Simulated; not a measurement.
## Input and output of a self-consistent single point for TiB2 (P6mm, 3 atoms in the cell) (unnamed code)

Computed with PBE (plane waves, PAW; the unnamed code).

This input was run:

Unnamed-code input:
```yaml
crystal:
  lattice:
    - [1.507425, -2.610937, 0.000000]
    - [1.507425, 2.610937, 0.000000]
    - [0.000000, 0.000000, 3.213850]
  atoms:
    - { symbol: Ti, position: [0.000000, 0.000000, 0.015558] }
    - { symbol: B, position: [0.333333, 0.666667, 0.500000] }
    - { symbol: B, position: [0.666667, 0.333333, 0.500000] }
basis:
  ecutwfc: 30.9 Ry
kpoints:
  mp_grid: { grid: [13, 13, 10] }
hamiltonian:
  xc: pbe
  pseudopotentials: { kind: paw }
scf:
  occupations: { method: fermi_dirac, width: 0.0073 Ry }
output:
  forces: true
  eigenvalues: true
  stress: true
```

Log, with long lists cut:

```
WARN the atoms were moved onto the symmetric positions of the space group found under crystal.symmetry.tolerance 1.0e-5 (fractional …
WARN dft: RAYON_NUM_THREADS=1 ignored (pool sized by the plan → 1); use --threads N
Pseudopotentials: kind: paw
Pseudopotential: Ti, paw, valence charge 12
Pseudopotential: B, paw, valence charge 3
Crystal: 3 atoms, lattice volume = 25.298 Å³
Basis set: ecut = 420.4159175005146 eV, 503 PW (Γ), exchange–correlation on 48×48×48 points (8 copies of the dense FFT grid, shifted against one another)
Bands: 13, of which v1, the nominal top of the filled ones, is band 9 counted from 1 (8 counted from 0)
Symmetry: 12 space group operations
Space group: P6mm (ITA 183), of the structure as read, at distance tolerance 2.9e-5 Å
k-points: 126 of 1690 (time reversal used)
Initial density: superposition of atomic densities (neutral atoms: chi_scale 0, normalization atom), corrected by the library's trained network
Initial wavefunctions: pseudopotential atomic-orbital guess
Eigensolver: davidson
Functional: x = pbe(κ = 0.804, μ = 0.2195149727645171), c = pbe(β = 0.06672455060314922)
SCF iter   1: F=—  HF=-2814.677201 eV  |F-HF|=—  |Δ(HF+E_count)|=         —  Δρ=2.93e-3  dr2=1.56e-3  ethr=1.77e-3  ⟨swp⟩=4.4  Hψ=8003  notcnv=0
all-band conjugate gradients solve this SCF's bands
preconditioner: auto → none
SCF iter   2: F=—  HF=-2814.676605 eV  |F-HF|=—  |Δ(HF+E_count)|=   5.96e-4  Δρ=1.55e-3  dr2=4.60e-4  ethr=8.68e-6  ⟨swp⟩=1.6  Hψ=2925  notcnv=0
SCF iter   3: F=—  HF=-2814.676508 eV  |F-HF|=—  |Δ(HF+E_count)|=   9.62e-5  Δρ=1.35e-4  dr2=3.94e-6  ethr=2.56e-6  ⟨swp⟩=2.9  Hψ=2797  notcnv=0
SCF iter   4: F=—  HF=-2814.676517 eV  |F-HF|=—  |Δ(HF+E_count)|=   8.90e-6  Δρ=4.90e-5  dr2=6.84e-7  ethr=2.19e-8  ⟨swp⟩=2.3  Hψ=2665  notcnv=0
iter 5 did not close the SCF: its close was put off for the readings that it lacked (scf_convergence_deferred on its scf_iter line)
SCF iter   5: F=-2814.676517 eV  HF=-2814.676517 eV  |F-HF|=2.73e-9  |Δ(HF+E_count)|=   2.65e-7  Δρ=8.04e-6  dr2=1.59e-8  ethr=3.80e-9  ⟨swp⟩=2.1  Hψ=2544  notcnv=0
SCF iter   6: F=-2814.676517 eV  HF=-2814.676517 eV  |F-HF|=1.05e-10  |Δ(HF+E_count)|=   3.51e-9  Δρ=1.27e-6  dr2=4.60e-10  ethr=8.84e-11  ⟨swp⟩=2.0  Hψ=5123  notcnv=0
SCF 1 converged in 6 iterations: F = -2814.676517 eV  dr2 = 4.60e-10
SCF converged after 6 iterations
Free energy (F): -2814.676517 eV
Harris-Foulkes:  -2814.676517 eV  (|F-HF|=1.05e-10)
Internal energy: -2814.664203 eV  (E = F + TS)
E sigma→0 (E₀):  -2814.670360 eV
Entropy (-TS):   -0.012314 eV (-4.105 meV/atom)
Fermi energy:    15.419177 eV
--- Per-component energies (eV) ---
  E_band       = -89.655893
  E_kinetic    = 377.282517
  E_local      = -780.119704  (includes V_loc(G=0)·N_el)
  E_nonlocal   = 28.920038
  E_hartree    = 331.818298
  E_xc         = -165.495775
  E_vxc        = -203.322913  (∫ρ·V_xc dr)
  E_paw        = -1204.729514  (= ΣΔE_a)
  E_vpaw       = -176.052306  (= ΣTr[D̂ρ^β])
  E_aug_tail   = 0.000097  (compensation charges beyond the density's cutoff)
  E_ewald      = -1402.340161
  E_smearing   = -0.012314  (= −TS)
  E_closure    = 0.000000  (closes the sum)
  Σ components = -2814.676517   (vs F -2814.676517, Δ=0.00e0)
--- Forces (eV/Å), atoms counted from 1 ---
  atom   1  Ti     0.00000000     0.00000000    -0.75557541
  atom   2  B      0.00000000    -0.00000000     0.37777679
  atom   3  B      0.00000000     0.00000000     0.37777679
  max |Σ_I F_I| component: 2.18e-5 eV/Å
--- Stress (GPa, compression-positive) ---
        4.908899      -0.000000       0.000000
       -0.000000       4.908899       0.000000
        0.000000       0.000000       3.101869
  P = ⅓ Tr σ = 4.3066 GPa (43.066 kbar)
  The stress holds the Pulay correction. Without it, at fixed plane waves, as pw.x and ABINIT print it: P = 4.0845 GPa
--- Band table (eV; the first three rows and the last of 126) ---
  k-point 0: bands = ["-41.4845", "-17.8477", "-17.5255", "-17.5255", "1.8101", "12.7526", "12.7526", "12.8470", "13.4772", "17.3246", "17.3246", "19.1290", "19.1290"]
  k-point 1: bands = ["-41.4830", "-17.8682", "-17.5238", "-17.5238", "1.9452", "11.8243", "12.8586", "12.8586", "14.3638", "16.9941", "16.9941", "18.8955", "18.8955"]
  k-point 2: bands = ["-41.4791", "-17.9217", "-17.5196", "-17.5196", "2.3298", "10.4853", "13.1716", "13.1716", "15.3588", "16.3441", "16.3441", "18.2639", "18.2639"]
  k-point 125: bands = ["-41.4047", "-17.9470", "-17.8213", "-17.7589", "6.3915", "7.1597", "9.6793", "12.0853", "12.2863", "17.9654", "19.5390", "19.6133", "19.8525"]
```

The run converged in 6 iterations.

The starting cell has typed, rounded lattice constants, without a prior relaxation at this level. Its lattice was rescaled by up to half a per cent. One atom was moved a little off its site on purpose. Spin polarisation is off. With a pressure of about 4 GPa the cell is away from its equilibrium volume at this level. The unnamed code's pressure includes its estimate of the finite-basis (Pulay) stress.
